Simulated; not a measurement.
Consider Ba in the bcc (W type) structure (space group Im-3m, No. 229; a = 5.024 Å; relaxed with 0.1 eV smearing). Axes: x, y, z lie along the cube axes.

All numbers come from PBE (plane waves to 420 eV, PAW, scalar-relativistic without spin-orbit coupling), earlier PAW set.

One thing is altered: compressive biaxial strain of 1.31 % in the plane normal to [001], as in epitaxy on a mismatched substrate; the out-of-plane cell vector and the atoms relax.

Task: How does this affect the energy relative to the base?

Result: The energy goes up by 0.6 meV/atom.

Task: What happens to the out-of-plane strain?

Result: The out-of-plane strain comes out as +1.72 %.

Task: Estimate the effect on the in-plane stress.

Result: The mean in-plane stress (compression positive) is +0.1 GPa.

Stability against distortions was not tested.

The program is an electronic-structure code.
